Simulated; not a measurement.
The reference is CsPbCl3 in the cubic perovskite structure (space group Pm-3m, No. 221; a = 5.736 Å). Axes: x, y, z lie along the cube axes.

Perturbation: uniaxial strain ε_yy = +5.30 %, all other strain components held at zero; the atoms relax in the strained cell.

Levels (PAW): PBE (420 eV, without spin-orbit coupling); r2SCAN (500 eV, scalar-relativistic without spin-orbit coupling); HSE06 (420 eV, without spin-orbit coupling); PBE+SOC (420 eV, spin-orbit coupling included).

At the geometry relaxed with PBE, these levels gave the following band gaps, in shuffled order: (a) 1.11 eV, (b) 2.16 eV, (c) 2.90 eV, (d) 2.53 eV.

Q: Match each gap to its level.

A: (a) PBE+SOC; (b) PBE; (c) HSE06; (d) r2SCAN.

Single points use the geometry relaxed with PBE. HSE06 was sampled on its mesh, a few special points and the semilocal edge points, so its gap is an upper bound. Differences between runs with and without spin-orbit coupling are approximate. Spin-orbit coupling, missing from the scalar runs, can matter with Pb. Stability against distortions was not tested. Many cubic perovskites are stable only at high temperature; tilts and polar distortions were not tested. This is not the structure that CsPbCl3 has at room temperature and ambient pressure.
